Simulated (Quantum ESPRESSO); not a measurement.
A self-consistent single point of Hf2Hg (I4mm, 3 atoms in the cell) with Quantum ESPRESSO.

Method: PBEsol, GBRV 1.5 ultrasoft (PBESOL) pseudopotentials (plane waves; Quantum ESPRESSO 7.5).

```xyz
3
Lattice="-1.6600 1.6600 5.7842 1.6600 -1.6600 5.7842 1.6600 1.6600 -5.7842" Properties=species:S:1:pos:R:3 pbc="T T T"
Hf     0.0000     0.0000     7.7514
Hf     0.0000     0.0000     3.8669
Hg     0.0000     0.0000     0.0000
```

Reference input (self-consistent single point, DFT, PBEsol, plane waves, GBRV 1.5 ultrasoft (PBESOL) pseudopotentials): ecutwfc = 40 Ry; ecutrho = 320 Ry; occupations = smearing; smearing = fermi-dirac; degauss = 0.0073499 Ry; potentials = {Hf: hf_pbesol_v1.uspp.F.UPF, Hg: hg_pbesol_v1.uspp.F.UPF}; K_POINTS = automatic 6 6 6 0 0 0; conv_thr = 1e-10 Ry. This run's input differs from it in these lines:

```diff
@@ -14,5 +14,3 @@
     ecutrho = 320
-    occupations = 'smearing'
-    smearing = 'fermi-dirac'
-    degauss = 0.0073499
+    occupations = 'tetrahedra_opt'
 /
@@ -29,3 +27,3 @@
 K_POINTS automatic
-6 6 6  0 0 0
+11 11 11  0 0 0
 CELL_PARAMETERS angstrom
```

The program printed (abridged):

```
     Self-consistent Calculation

     iteration #  1     ecut=    40.00 Ry     beta= 0.70

     negative rho (up, down):  2.113E-01 0.000E+00

     total energy              =    -401.20662799 Ry
     estimated scf accuracy    <      32.58056685 Ry

     iteration #  2     ecut=    40.00 Ry     beta= 0.70

     negative rho (up, down):  2.058E-01 0.000E+00

     total energy              =    -414.22610778 Ry
     estimated scf accuracy    <     124.05207052 Ry

     iteration #  3     ecut=    40.00 Ry     beta= 0.70

     negative rho (up, down):  2.141E-01 0.000E+00

     total energy              =    -424.07247186 Ry
     estimated scf accuracy    <       8.81682583 Ry

   [... 12 blocks of this kind left out ...]

     iteration # 16     ecut=    40.00 Ry     beta= 0.70

     negative rho (up, down):  2.252E-01 0.000E+00

     total energy              =    -424.63381050 Ry
     estimated scf accuracy    <          1.3E-10 Ry

     iteration # 17     ecut=    40.00 Ry     beta= 0.70

     negative rho (up, down):  2.252E-01 0.000E+00
     End of self-consistent calculation

     Number of k-points >= 100: set verbosity='high' to print the bands.

     the Fermi energy is    14.8504 ev

!    total energy              =    -424.63381050 Ry
     estimated scf accuracy    <          4.9E-11 Ry

     convergence has been achieved in  17 iterations

     negative rho (up, down):  2.252E-01 0.000E+00

     Forces acting on atoms (cartesian axes, Ry/au):

     atom    1 type  1   force =     0.00000000   -0.00000000   -0.01969876
     atom    2 type  1   force =     0.00000000    0.00000000    0.01503730
     atom    3 type  2   force =     0.00000000    0.00000000    0.00466147

     Total force =     0.025217     Total SCF correction =     0.000024

     negative rho (up, down):  2.252E-01 0.000E+00
          total   stress  (Ry/bohr**3)                   (kbar)     P=      -15.62
  -0.00011548  -0.00000000  -0.00000000          -16.99       -0.00       -0.00
  -0.00000000  -0.00011548  -0.00000000           -0.00      -16.99       -0.00
  -0.00000000  -0.00000000  -0.00008764           -0.00       -0.00      -12.89

   JOB DONE.
```

The run converged in 17 iterations. Against the reference run the free energy goes up by 18.9 meV/atom, the pressure stays near -1.56 GPa while the zz stress (positive for compression) goes from -0.91 to -1.29 GPa and the largest force goes from 0.603 to 0.506 eV/Å. The rise in free energy comes mostly from the smearing's entropy term (-TS), which lowers the reference's free energy and is absent with tetrahedra. Quantum ESPRESSO warns that forces and stresses with tetrahedra are not recommended, and mesh and occupations changed together, so the shifts in force and stress can't be put down to the mesh alone.

The starting cell comes from a database of computed structures (which also holds hypothetical and non-ambient phases and stackings), without a prior relaxation at this level. Its lattice was rescaled by up to half a per cent. One atom was moved a little off its site on purpose.

Cost on one core of a shared machine: roughly 5 min.
